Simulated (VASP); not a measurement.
GaP: energy against volume

GaP (zinc blende, F-43m, 20.180 Å³/atom and stress up to 0.24 GPa in the relaxed cell, cube axes along x, y and z) under an equal strain ε along all three axes. r2SCAN in VASP (plane waves, PAW), 480 eV, 10×10×10 Γ-centred mesh, Gaussian smearing 0.05 eV; ions are relaxed, or left where forces stay under 0.02 eV/Å, within the symmetry of each cell.

Here V stands for volume and E for E less E0.

```csv
volume (Å³/atom),E less E0 (meV/atom),pressure (GPa)
18.994,23.54,6.40
19.286,13.38,4.70
19.581,6.18,3.11
19.879,1.75,1.61
20.180,0.00,0.24
20.485,0.78,-1.05
20.792,3.94,-2.25
21.102,9.37,-3.36
21.416,16.92,-4.38
22.052,?,?
```

### Question
Using the third-order Birch-Murnaghan form, a cubic in V^(-2/3), estimate the missing E at V = 22.052 from the other rows, showing the fit.

### Answer
With u = V^(-2/3) - 0.135, the rows have u = 0.005472, 0.004050, 0.002650, 0.001271, -0.000087, -0.001430, -0.002748, -0.004046, -0.005330. Least squares gives E = 0.045 + 468.5·u + 690641·u² + 1569517·u³. Residuals (row less fit): -0.006, 0.005, 0.014, -0.009, -0.009, -0.003, 0.000, 0.019, -0.011; standard error 0.013 (degrees of freedom: 5). Its minimum lies at u = -0.000340, so V0 = (0.134660)^(-3/2) = 20.24. There d²E/du² = 1378000, so B0 = (4/9) × 20.24^(-7/3) × 1378000 × 0.160218 = 87.9 GPa (the last factor turns the table's units into GPa). At the withheld row, u = -0.007835, so E = 0.045 + 468.5 × (-0.007835) + 690641 × (-0.007835)² + 1569517 × (-0.007835)³ = 38.016 meV/atom. The calculation gives 37.98 meV/atom, 0.036 meV/atom below the prediction (0.1 % of the range of E in the table). The row lies outside the fitted rows, so this is an extrapolation. From the scatter of the fitted rows alone, a prediction at this place has a standard error of 0.054 meV/atom, so the miss is 0.7 times that.

Other structures, which can take over under pressure, weren't tried. The same form fitted to the pressure column gives B0' = 4.5. Rows are the converged runs of the series near zero and its far end; series whose fitted rows scatter by over a few per cent of the range, as at a crossing or softening among them, aren't shown in this form.
